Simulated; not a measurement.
A computed series for LiH: response to strain

Start from LiH in the rock salt structure (space group Fm-3m, No. 225; a = 4.007 Å). Axes: x, y, z lie along the cube axes.

Strains are applied to the cell and any free atomic positions relax; under biaxial strain the out-of-plane vector relaxes too; under stress the whole cell relaxes.

Computed with Kohn–Sham DFT with the PBE functional, run with PAW and 420 eV plane waves, no SOC.

Notes on the quantities. energy relative to the base: free energy F.

```tsv
variant	gap character	energy relative to the base	space group
base	direct at X	0 meV/atom	Fm-3m (No. 225)
biaxial strain +1.80 %, plane normal [001], relaxed out of plane	indirect, M → X	+1.4 meV/atom	I4/mmm (No. 139)
biaxial strain +1.90 %, plane normal [001], relaxed out of plane	indirect, M → X	+1.6 meV/atom	I4/mmm (No. 139)
isotropic strain +1.76 %	direct at X	+2.4 meV/atom	Fm-3m (No. 225)
isotropic strain +3.85 %	direct at X	+11 meV/atom	Fm-3m (No. 225)
uniaxial strain ε_yy = −2.18 %	indirect, M → X	+1.1 meV/atom	I4/mmm (No. 139)
uniaxial strain ε_yy = −0.84 %	indirect, M → X	+0.2 meV/atom	I4/mmm (No. 139)
uniaxial stress, 5 GPa compression along x	indirect, M → X	+6.0 meV/atom	I4/mmm (No. 139)
```

Stability under load was not tested beyond the relaxation. Labels are those of the standard path for the cell's own space group.
